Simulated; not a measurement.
A 65-atom cell of Be on the B site + 1 H in zinc-blende BP, charge 0, off equilibrium (a step of a relaxation). Computed with PBE, PAW (plane waves to 420 eV). 2×2×2 shifted k-points, no spin polarisation. The relaxation began from host sites, with small random moves. Other starts of this defect can end lower.

```
65
Lattice="9.097 0.000 0.000 0.000 0.000 -9.097 0.000 9.097 0.000" Properties=species:S:1:pos:R:3 pbc="T T T"
Be    -0.273     0.269     0.295
B      0.000     2.286    -2.292
B      2.300     2.288     0.003
B      2.331    -0.011    -2.332
P      1.142     3.402    -1.137
P      1.141     1.130    -3.418
P      3.421     1.131    -1.135
P      3.419     3.404    -3.414
B      0.007     4.541    -0.002
B      0.004     6.774    -2.325
B      2.309     6.790     0.002
B      2.282     4.537    -2.277
P      1.320     7.781    -1.327
P      1.149     5.655    -3.441
P      3.436     5.664    -1.141
P      3.450     7.950    -3.445
B      0.005    -0.004    -4.558
B      0.014     2.304    -6.789
B      2.280     2.270    -4.549
B      2.299     0.005    -6.802
P      1.137     3.424    -5.672
P      1.221     1.220    -7.873
P      3.429     1.130    -5.676
P      3.426     3.418    -7.967
B      0.001     4.539    -4.549
B      0.002     6.799    -6.801
B      2.285     6.817    -4.563
B      2.278     4.546    -6.828
P      1.142     7.956    -5.691
P      1.136     5.681    -7.963
P      3.419     5.679    -5.696
P      3.421     7.964    -7.963
B      4.557    -0.004    -0.002
B      4.554     2.270    -2.277
B      6.788     2.309    -0.014
B      6.810     0.003    -2.292
P      5.671     3.428    -1.134
P      5.685     1.133    -3.423
P      7.880     1.218    -1.203
P      7.969     3.413    -3.421
B      4.552     4.548     0.002
B      4.565     6.818    -2.277
B      6.811     6.801     0.005
B      6.829     4.545    -2.275
P      5.696     7.957    -1.138
P      5.697     5.679    -3.414
P      7.969     5.677    -1.135
P      7.967     7.961    -3.417
B      4.562     0.002    -4.552
B      4.553     2.271    -6.825
B      6.829     2.270    -4.551
B      6.795    -0.014    -6.792
P      5.692     3.407    -5.689
P      5.692     1.135    -7.961
P      7.964     1.134    -5.688
P      7.962     3.412    -7.961
B      4.555     4.544    -4.553
B      4.553     6.820    -6.828
B      6.829     6.820    -4.551
B      6.827     4.545    -6.825
P      5.677     7.963    -5.673
P      5.682     5.673    -7.967
P      7.969     5.669    -5.676
P      7.882     7.875    -7.873
H      0.458    -0.402    -0.734
```

Problem. Which atoms (counted from 1) feel the largest forces, and how much energy is released by the end of this relaxation?

Solution. 
```
atom     Fx     Fy     Fz  size (eV/Å)
----  -----  -----  -----  -----------
Be1    0.17  -0.13   0.03         0.21
H65   -0.08   0.12  -0.14         0.20
```
Relaxation lowers the energy by 0.24 eV.
